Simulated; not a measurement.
**Response to strain in CsSnBr3**

The parent structure is CsSnBr3 in the cubic perovskite structure (space group Pm-3m, No. 221; a = 5.896 Å). Axes: x, y, z lie along the cube axes.

Strains are applied to the cell and any free atomic positions relax; under biaxial strain the out-of-plane vector relaxes too.

All numbers come from plane-wave PAW DFT at the PBE level (unnamed code 420 eV), without spin-orbit coupling, earlier PAW set.

| change | space group | gap character | band gap | hole mass | volume per atom |
|---|---|---|---|---|---|
| base | Pm-3m (No. 221) | – | 0.65 eV | 0.069 mₑ (at R) | 41.00 Å³ |
| biaxial strain +4.27 %, plane normal [001], relaxed out of plane | P4/mmm (No. 123) | direct at A | ___ | 0.091 mₑ out of plane, 0.11 mₑ in plane (at A) | 43.98 Å³ |
| uniaxial strain ε_zz = −4.13 % | P4/mmm (No. 123) | direct at A | 0.32 eV | ___ | 39.30 Å³ |
| tensor shear ε_yz = +1.99 % | Cmmm (No. 65) | direct at T | 0.60 eV | ___ | 40.98 Å³ |

Task: Complete the table.

Result: 
- biaxial strain +4.27 %, plane normal [001], relaxed out of plane, band gap: 0.84 eV
- uniaxial strain ε_zz = −4.13 %, hole mass: 0.049 mₑ along z, 0.040 mₑ across (at A)
- tensor shear ε_yz = +1.99 %, hole mass: 0.070 mₑ (at T)

Effective masses come from finite differences of ±0.01 Å⁻¹. Stability against distortions was not tested. Many cubic perovskites are stable only at high temperature; tilts and polar distortions were not tested. Labels are those of the standard path for the cell's own space group.
